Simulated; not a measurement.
Input and output of a self-consistent single point for a (001) slab of SrO (cut from a parent of space group no. 225; 8 atoms in the cell) (unnamed code).

Level of theory: PBE, PAW files (plane waves; the unnamed code).

```yaml
crystal:
  lattice:
    - [3.65402, 0.00000, 0.00000]
    - [-3.65402, 3.65402, 0.00000]
    - [0.00000, 0.00000, 23.75140]
  atoms:
    - { symbol: O, position: [0.98596, 0.98299, 0.44526] }
    - { symbol: O, position: [0.99500, 0.50013, 0.33518] }
    - { symbol: O, position: [0.95810, 0.97418, 0.66149] }
    - { symbol: O, position: [0.96952, 0.48146, 0.55443] }
    - { symbol: Sr, position: [0.02889, 0.51323, 0.44561] }
    - { symbol: Sr, position: [0.03128, 0.01676, 0.34034] }
    - { symbol: Sr, position: [0.01827, 0.51200, 0.66302] }
    - { symbol: Sr, position: [0.01298, 0.01926, 0.55466] }
```

Reference input (self-consistent single point, DFT, PBE, plane waves, PAW files): kpoints.mp_grid.grid = 10 7 1; hamiltonian.xc = pbe; hamiltonian.pseudopotentials = {kind: paw} (an earlier, softer set of the program's PAW files); scf.occupations.method = methfessel_paxton; scf.occupations.width = 0.272 eV. This run's input differs from it in these lines:

```diff
@@ -26,2 +26,4 @@
     width: 0.272
+  convergence:
+    dr2_threshold: 1.0e-03 eV
 output:
```

The program printed (abridged):

```
SCF iter   1: F=—  HF=-16468.345486 eV  |F-HF|=—  |Δ(HF+E_count)|=         —  Δρ=9.72e-2  dr2=3.97e1  ethr=3.10e-3  ⟨swp⟩=15.5  Hψ=10872  notcnv=0
all-band conjugate gradients solve this SCF's bands
preconditioner: auto → Resta (q_TF=auto, 2.090 Å⁻¹)
SCF iter   2: F=—  HF=-16459.999395 eV  |F-HF|=—  |Δ(HF+E_count)|=    8.35e0  S|Δr|=    0.00e0  Δρ=7.56e-2  dr2=1.14e1  ethr=3.10e-3  ⟨swp⟩=4.6  Hψ=3986  notcnv=0  defer=119
   [... lines left out ...]
SCF iter   7: F=—  HF=-16457.611743 eV  |F-HF|=—  |Δ(HF+E_count)|=   7.39e-4  S|Δr|=    0.00e0  Δρ=8.77e-4  dr2=2.47e-3  ethr=1.38e-5  ⟨swp⟩=2.0  Hψ=2304  notcnv=0  defer=103
SCF iter   8: F=-16457.610914 eV  HF=-16457.611667 eV  |F-HF|=7.53e-4  |Δ(HF+E_count)|=   7.61e-5  S|Δr|=    0.00e0  Δρ=4.13e-4  dr2=9.56e-4  ethr=1.56e-6  ⟨swp⟩=22.8  Hψ=12472  notcnv=0
solved again in the potential of the output density, not every published eigenvalue holds within its bar: 1348 eigenvalues moved, the lowest at band 1 …
SCF 1 converged in 8 iterations: F = -16457.610914 eV  dr2 = 9.56e-4
Stability not checked (fill_not_monotonic)
Free energy (F): -16457.610914 eV
Internal energy: -16457.610914 eV  (E = F + TS)
E sigma→0 (E₀):  -16457.610914 eV
Entropy (-TS):   0.000000 eV (0.000 meV/atom)
Fermi energy:    2.682857 eV
--- Forces (eV/Å), atoms counted from 1 ---
  atom   1  O      0.07172530     0.27505572     0.07665784
  atom   2  O      0.12573132     0.08060495     0.91031769
  atom   3  O      0.15722572     0.25889272    -0.15622443
  atom   4  O      0.10855422     0.31189562     0.20962005
   [... lines left out ...]
  atom   8  Sr     0.06255716    -0.34585365     0.00993058
--- Stress (GPa, compression-positive) ---
       -0.474565       0.255511       0.043036
        0.255511      -0.515330       0.075236
        0.043036       0.075236       0.076433
  P = ⅓ Tr σ = -0.3045 GPa (-3.045 kbar)
  The stress holds the Pulay correction. Without it, at fixed plane waves, as pw.x and ABINIT print it: P = -0.3962 GPa
```

The run converged in 8 iterations. The reference run used the tighter default threshold of 1e-7 eV, so the differences from it are what loose convergence leaves in the results. Against it the free energy hardly moves (within 1 meV/atom), the largest force moves little (1.016 to 1.011 eV/Å) and the gap on the mesh goes from 2.063 to 2.030 eV.

The starting cell comes from a database of computed structures (which also holds hypothetical and non-ambient phases and stackings), without a prior relaxation at this level. The slab is cut from that crystal, and its faces are unrelaxed. Its atoms were displaced at random. Spin polarisation is off, though cut faces can carry moments; a gap of a slab can lie between surface states. Forces in this geometry exceed 1 eV/Å.

Cost on one core of a shared machine: roughly 80 s.

Keys are those of the unnamed code.
